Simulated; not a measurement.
For antifluorite Rb₂S, PBE (PAW) gives:

* **equilibrium lattice constant a**: 7.832 Å
* **bulk modulus B0**: 15.7 GPa
* **cohesive energy**: 2.55 eV/atom

### Question
What does r²SCAN (PAW) give for the same quantities?

### Answer

- lattice constant a: 7.771 Å (drops by 0.8 %)
- bulk modulus: 17.6 GPa (rises by 12 %)
- cohesive energy: 2.69 eV/atom (grows by 0.14 eV/atom)

Changes are worked out from the printed values.

Unless a cell is named, each level is at its own relaxed cell (PBE 40.04, r²SCAN 39.10 Å³/atom).

Caveats: the bulk modulus is −V dP/dV from two relaxed cells at ±2 % in volume (PBE, r²SCAN). The program's density-functional and Hartree–Fock values are scalar-relativistic unless marked +SOC, with PAW data made under PBE.

The program is a code for electronic structure.
